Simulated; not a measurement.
Take Ni in the hcp (Mg type) structure (space group P6_3/mmc, No. 194; a = 2.4536 Å, c = 4.0436 Å; ferromagnetic; relaxed with 0.1 eV smearing) as the base. Axes: x lies along a and z along c of the hexagonal cell.

The values are results of r2SCAN (PAW; 500 eV plane waves; no SOC), not measurements.

Base values:

| Item | Value |
|---|---|
| Shortest interatomic distance | 2.454 Å |

One thing is altered: compressive biaxial strain of 1.38 % in the plane normal to [001], as in epitaxy on a mismatched substrate; the out-of-plane cell vector and the atoms relax.

**Question.** How does this affect the in-plane stress?

**Answer.** The mean in-plane stress (compression positive) amounts to +6.5 GPa.

**Question.** What happens to the out-of-plane strain?

**Answer.** The out-of-plane strain is +1.00 %.

The magnetic state is the one reached from the starting moments; the real material's order can differ, and small cells can't hold many antiferromagnetic ones. Stability against distortions was not tested. This is not the structure that Ni has at room temperature and ambient pressure.
